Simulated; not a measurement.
```
CELL_PARAMETERS angstrom
      4.68694     0.00000     0.00000
      0.00000     6.62833     0.00000
      0.00000     0.00000    26.71735
ATOMIC_POSITIONS crystal
  I  0.75000 0.49689 0.27463
  Ag 0.25000 0.31712 0.30807
  I  0.25000 0.98157 0.37077
  Ag 0.75000 0.72579 0.36341
  I  0.75000 0.48945 0.45476
  Ag 0.25000 0.23918 0.45761
  I  0.25000 0.98945 0.54524
  Ag 0.75000 0.73918 0.54239
  I  0.75000 0.48157 0.62923
  Ag 0.25000 0.22579 0.63659
  I  0.25000 0.99689 0.72537
  Ag 0.75000 0.81712 0.69193
```

No spin polarisation.

Method: PBE/PAW, without spin-orbit coupling. Settings: 7×5×1 k-points, 0.05 eV Fermi–Dirac smearing. The cell is a slab with vacuum along z.

### Question
Predict the band gap, valence-band top at Γ and layer's space group.

### Answer
Band gap: 1.66 eV
Valence-band top at Γ (three highest levels, from the VBM): 0.00, -0.06, -0.17 eV
Layer's space group (with vacuum): Pmn2_1 (No. 31)

Spin-orbit coupling, missing from the scalar runs, can matter with I. Stability against distortions was not tested. The cell was made from AgI in the zinc blende structure (space group F-43m, No. 216) by this change: a free-standing slab of 6 layers (12 atoms, 2 a layer) is cut normal to [110], with 15 Å of vacuum and the in-plane cell held at bulk.
